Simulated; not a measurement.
# Pd on monolayer MoS2

The slab is monolayer MoS2, 4x4 cell, one far atom fixed; cell 12.7 x 12.7 Å at 60°; in-plane lattice constant set by hand. These are PBE-D3(BJ) (plane waves to 420 eV, PAW) values and carry that method's errors. Sampling: 1x1x1 k points. The slab states were run without spin polarisation. No Hubbard U. Cell and mesh are as stated and are not converged limits. Each barrier is the saddle point's height over the relaxed start (climbing-image NEB, finished by a saddle search where needed); no vibrational corrections are included. The program's default check of the saddle order raised no doubt, which doesn't prove first order. The ends were relaxed from one prepared geometry each.

```csv
step,adsorption (eV),barrier (eV),reaction energy (eV),product desorption (eV),outcome
Pd adatom hops from its lowest site to the site near hollow between SSS,-,-,0.39,-,"barrier 0.43 eV forward and 0.04 eV back, reaction energy +0.39 eV; the barrier back is small, so the site near the hollow is only a shallow minimum"
Pd adatom hops by one surface period along a (3.2 Å),-,-,0.00,-,"the path has two humps with a shallow dip near +0.40 eV between them: its top lies 0.43 eV over the relaxed start, and the relaxed end, equivalent to the start, lies at 0.00 eV"
```

Sign convention: final minus initial. Adsorption energies are against the free molecule and the surface state that the step starts from.
